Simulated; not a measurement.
Output of an unnamed-code run (abridged):

```
WARN dft: RAYON_NUM_THREADS=1 ignored (pool sized by the plan → 1); use --threads N
Pseudopotentials: kind: paw
Pseudopotential: Ni, paw, valence charge 18
Pseudopotential: Pt, paw, valence charge 18
Crystal: 2 atoms, lattice volume = 25.886 Å³
Basis set: ecut = 420 eV, 519 PW (Γ)
Bands: 24, of which v1, the nominal top of the filled ones, is band 18 counted from 1 (17 counted from 0)
Symmetry: 16 space group operations
Space group: P4/mmm (ITA 123), of the structure as read, at distance tolerance 3.0e-5 Å
Magnetic group: BNS 123.339 (UNI 999), of the structure as read, at distance tolerance 3.0e-5 Å
k-points: 140 of 1296
PAW frozen core: Ni, regenerated for the run's functional, and the local potential with it
PAW frozen core: Pt, regenerated for the run's functional, and the local potential with it
Initial density: superposition of atomic densities (chi_scale 0.1, normalization cell)
Starting moments: Σ|m| = 3 μB on 2 of 2 sites
Initial wavefunctions: pseudopotential atomic-orbital guess
Eigensolver: davidson
Functional: x = slater, c = lda
SCF iter   1: F=—  HF=-18017.862656 eV  |F-HF|=—  |Δ(HF+E_count)|=         —  Δρ=1.08e-1 (↑1.08e-1 ↓8.81e-2)  dr2=2.34e0  dr2_m=1.85e0  M=1.262 μB ∫|m|=1.284 μB  β_m=0.30  ethr=3.10e-3  ⟨swp⟩=5.0  Hψ=25108  notcnv=0
Mixer restart at iter 1: flushing history
all-band conjugate gradients solve this SCF's bands
preconditioner: auto → none
SCF iter   2: F=—  HF=-18017.937462 eV  |F-HF|=—  |Δ(HF+E_count)|=   7.48e-2  Δρ=9.54e-2 (↑7.77e-2 ↓9.54e-2)  dr2=1.80e0  dr2_m=1.49e0  M=1.077 μB ∫|m|=1.100 μB  β_m=0.64  ethr=3.10e-3  ⟨swp⟩=2.0  Hψ=10223  notcnv=0  defer=164
SCF iter   3: F=—  HF=-18020.345076 eV  |F-HF|=—  |Δ(HF+E_count)|=    2.41e0  Δρ=1.46e-1 (↑9.41e-2 ↓1.46e-1)  dr2=1.22e1  dr2_m=1.74e-1  M=1.312 μB ∫|m|=1.373 μB  β_m=0.27  ethr=3.10e-3  ⟨swp⟩=4.0  Hψ=16251  notcnv=0  defer=165  recentre
SCF iter   4: F=—  HF=-18018.488868 eV  |F-HF|=—  |Δ(HF+E_count)|=    1.86e0  Δρ=4.27e-2 (↑4.27e-2 ↓3.07e-2)  dr2=1.84e-1  dr2_m=2.86e-1  M=0.946 μB ∫|m|=0.984 μB  β_m=0.41  ethr=3.10e-3  ⟨swp⟩=3.1  Hψ=16223  notcnv=0  defer=161
SCF iter   5: F=—  HF=-18018.526557 eV  |F-HF|=—  |Δ(HF+E_count)|=   3.77e-2  Δρ=1.15e-2 (↑1.15e-2 ↓1.08e-2)  dr2=3.40e-3  dr2_m=2.82e-2  M=0.554 μB ∫|m|=0.599 μB  β_m=0.47  ethr=5.12e-4  ⟨swp⟩=2.5  Hψ=12994  notcnv=0  defer=181
SCF iter   6: F=—  HF=-18018.520186 eV  |F-HF|=—  |Δ(HF+E_count)|=   6.37e-3  Δρ=6.97e-3 (↑6.97e-3 ↓4.33e-3)  dr2=1.83e-2  dr2_m=2.96e-3  M=0.458 μB ∫|m|=0.498 μB  β_m=0.73  ethr=9.44e-6  ⟨swp⟩=2.2  Hψ=11479  notcnv=0  defer=185
SCF iter   7: F=—  HF=-18018.544894 eV  |F-HF|=—  |Δ(HF+E_count)|=   2.47e-2  Δρ=4.73e-3 (↑3.32e-3 ↓4.73e-3)  dr2=1.67e-2  dr2_m=2.99e-4  M=0.461 μB ∫|m|=0.492 μB  β_m=0.82  ethr=9.44e-6  ⟨swp⟩=2.1  Hψ=11148  notcnv=0  defer=181
SCF iter   8: F=—  HF=-18018.550193 eV  |F-HF|=—  |Δ(HF+E_count)|=   5.30e-3  Δρ=1.99e-3 (↑1.51e-3 ↓1.99e-3)  dr2=2.50e-3  dr2_m=5.75e-5  M=0.463 μB ∫|m|=0.491 μB  β_m=0.91  ethr=9.44e-6  ⟨swp⟩=2.1  Hψ=10349  notcnv=0  defer=186
SCF iter   9: F=—  HF=-18018.550324 eV  |F-HF|=—  |Δ(HF+E_count)|=   1.31e-4  Δρ=9.25e-4 (↑7.73e-4 ↓9.25e-4)  dr2=5.25e-6  dr2_m=1.70e-4  M=0.444 μB ∫|m|=0.471 μB  β_m=0.95  ethr=6.94e-6  ⟨swp⟩=1.3  Hψ=8684  notcnv=0  defer=187
SCF iter  10: F=—  HF=-18018.550320 eV  |F-HF|=—  |Δ(HF+E_count)|=   3.78e-6  Δρ=8.00e-4 (↑5.79e-4 ↓8.00e-4)  dr2=4.34e-5  dr2_m=1.08e-4  M=0.432 μB ∫|m|=0.458 μB  β_m=0.98  ethr=1.46e-8  ⟨swp⟩=2.0  Hψ=11886  notcnv=0  defer=187
SCF iter  11: F=—  HF=-18018.550316 eV  |F-HF|=—  |Δ(HF+E_count)|=   4.59e-6  Δρ=3.47e-4 (↑2.80e-4 ↓3.47e-4)  dr2=1.21e-5  dr2_m=2.14e-5  M=0.422 μB ∫|m|=0.447 μB  β_m=0.90  ethr=1.46e-8  ⟨swp⟩=2.0  Hψ=10454  notcnv=0  defer=187
SCF iter  12: F=—  HF=-18018.550314 eV  |F-HF|=—  |Δ(HF+E_count)|=   1.73e-6  Δρ=1.53e-4 (↑1.53e-4 ↓1.08e-4)  dr2=4.64e-7  dr2_m=4.00e-6  M=0.417 μB ∫|m|=0.442 μB  β_m=0.95  ethr=1.46e-8  ⟨swp⟩=2.0  Hψ=9646  notcnv=0  defer=187
SCF iter  13: F=—  HF=-18018.550314 eV  |F-HF|=—  |Δ(HF+E_count)|=   1.97e-7  Δρ=7.46e-6 (↑7.46e-6 ↓6.26e-6)  dr2=3.74e-8  dr2_m=1.59e-9  M=0.412 μB ∫|m|=0.437 μB  β_m=0.91  ethr=1.29e-9  ⟨swp⟩=2.0  Hψ=11660  notcnv=0  defer=187
SCF iter  14: F=—  HF=-18018.550314 eV  |F-HF|=—  |Δ(HF+E_count)|=   4.27e-9  Δρ=1.11e-5 (↑5.01e-6 ↓1.11e-5)  dr2=5.96e-8  dr2_m=2.41e-9  M=0.413 μB ∫|m|=0.437 μB  β_m=0.79  ethr=1.04e-10  ⟨swp⟩=5.3  Hψ=24752  notcnv=0
SCF iter  15: F=—  HF=-18018.550314 eV  |F-HF|=—  |Δ(HF+E_count)|=   4.30e-9  Δρ=2.71e-6 (↑5.45e-7 ↓2.71e-6)  dr2=1.45e-9  dr2_m=5.16e-10  M=0.413 μB ∫|m|=0.437 μB  β_m=0.82  ethr=1.04e-10  ⟨swp⟩=2.7  Hψ=15249  notcnv=0
SCF iter  16: F=-18018.550314 eV  HF=-18018.550314 eV  |F-HF|=1.09e-11  |Δ(HF+E_count)|=  9.46e-11  Δρ=2.78e-7 (↑2.78e-7 ↓2.24e-7)  dr2=1.63e-11  dr2_m=1.28e-11  M=0.413 μB ∫|m|=0.437 μB  ethr=4.04e-12  ⟨swp⟩=1.1  Hψ=15397  notcnv=0
SCF 1 converged in 16 iterations: F = -18018.550314 eV  dr2 = 1.63e-11
SCF converged after 16 iterations
Magnetization: 0.4127 μB (18.2063 up, 17.7937 down)
Absolute magnetization: 0.4373 μB (∫|ρ↑−ρ↓|, with the PAW one-centre terms)
Spin contamination: 0.0027 ħ² per cell (⟨S²⟩ above its minimum at these occupations)
Per-site moments (μB) at R_I (Å): [(0.29455552122235157, 1.0760180431376876), (0.12744470744727152, 1.0760180431376876)]
Free energy (F): -18018.550314 eV
Harris-Foulkes:  -18018.550314 eV  (|F-HF|=1.09e-11)
Internal energy: -18018.430935 eV  (E = F + TS)
E sigma→0 (E₀):  -18018.490624 eV
Entropy (-TS):   -0.119379 eV (-59.689 meV/atom)
Fermi energy:    20.863078 eV
--- Per-component energies (eV) ---
  E_band       = -404.638381
  E_kinetic    = 921.715203
  E_local      = -4986.017967  (includes V_loc(G=0)·N_el)
  E_nonlocal   = 847.305151
  E_hartree    = 2024.166291
  E_xc         = -345.233044
  E_vxc        = -412.562165  (∫ρ·V_xc dr)
  E_paw        = -10742.246931  (= ΣΔE_a)
  E_vpaw       = -823.411784  (= ΣTr[D̂ρ^β])
  E_aug_tail   = 0.000617  (compensation charges beyond the density's cutoff)
  E_ewald      = -5739.018246
  E_core_change = 0.897990  (= ΣΔE_core)
  E_smearing   = -0.119379  (= −TS)
  E_closure    = -0.000000  (closes the sum)
  Σ components = -18018.550314   (vs F -18018.550314, Δ=0.00e0)
--- Forces (eV/Å), atoms counted from 1 ---
  atom   1  Ni     0.00000000     0.00000000     0.00000000
  atom   2  Pt    -0.00000000     0.00000000     0.00000000
  max |Σ_I F_I| component: 8.64e-29 eV/Å
--- Stress (GPa, compression-positive) ---
       -9.642437       0.000000       0.000000
        0.000000      -9.642437       0.000000
        0.000000       0.000000      -8.635429
  P = ⅓ Tr σ = -9.3068 GPa (-93.068 kbar)
  The stress holds the Pulay correction. Without it, at fixed plane waves, as pw.x and ABINIT print it: P = -9.3735 GPa
--- Band table (eV; the first three rows and the last of 280) ---
  k-point 0 ↑: bands = ["-81.5068", "-77.8576", "-42.3774", "-42.2860", "-42.2860", "-31.9241", "-31.8395", "-31.8395", "10.9978", "14.6670", "14.7393", "17.8613", "17.8613", "18.8239", "19.3612", "19.9579", "20.8189", "21.0193", "21.0193", [...]
  k-point 1 ↑: bands = ["-81.5067", "-77.8576", "-42.3774", "-42.2860", "-42.2860", "-31.9260", "-31.8395", "-31.8395", "11.1654", "14.7098", "14.8067", "17.9178", "17.9178", "18.7543", "19.4002", "19.8921", "20.7737", "20.8606", "20.8606", [...]
  k-point 2 ↑: bands = ["-81.5067", "-77.8576", "-42.3774", "-42.2859", "-42.2859", "-31.9308", "-31.8396", "-31.8396", "11.6414", "14.8247", "14.9811", "18.0863", "18.0863", "18.5720", "19.5123", "19.7085", "20.4486", "20.4486", "20.6458", [...]
  k-point 139 ↓: bands = ["-81.1490", "-77.7520", "-42.0263", "-41.9937", "-41.9937", "-32.0613", "-32.0613", "-31.7845", "14.7045", "15.9385", "15.9385", "17.8377", "18.4926", "18.4926", "19.7075", "19.9299", "20.7186", "21.7909", "27.9324", [...]
```

The structure:

```
CELL_PARAMETERS angstrom
      2.69639     0.00000     0.00000
      0.00000     2.69639     0.00000
      0.00000     0.00000     3.56043
ATOMIC_POSITIONS crystal
  Ni 0.50000 0.50000 0.50000
  Pt 0.00000 0.00000 0.00000
```
Moments meant for the start (each program seeds them in its own way; μB, in the order of the atoms Ni Pt): 2.0 1.0.

Q: What input produced this log?

A: Other spellings and defaults could give the same log, and not every line can be read from it. The input that was run (DFT, LDA (PW92), plane waves, default PAW files made with PBE):

Unnamed-code input:
```yaml
crystal:
  lattice:
    - [2.696390, 0.000000, 0.000000]
    - [0.000000, 2.696390, 0.000000]
    - [0.000000, 0.000000, 3.560428]
  atoms:
    - { symbol: Ni, position_ang: [1.348195, 1.348195, 1.780214], spin: 2.0 }
    - { symbol: Pt, position_ang: [0.000000, 0.000000, 0.000000], spin: 1.0 }
basis:
  ecutwfc: 420.0 eV
kpoints:
  mp_grid: { grid: [12, 12, 9] }
hamiltonian:
  xc: lda
  pseudopotentials: { kind: paw }
magnetization:
  spin_polarized: true
scf:
  occupations: { method: fermi_dirac, width: 0.1 eV }
output:
  forces: true
  eigenvalues: true
  stress: true
```

The starting cell comes from a database of computed structures (which also holds hypothetical and non-ambient phases and stackings), without a prior relaxation at this level. Its lattice was rescaled by up to half a per cent. Spin-orbit coupling is off. The moments shrank to a small part of their start, a low-spin state that need not be the lowest. With a pressure of about -9 GPa the cell is away from its equilibrium volume at this level. The unnamed code's pressure includes its estimate of the finite-basis (Pulay) stress.

The unnamed code is a quantum-chemistry and plane-wave program.
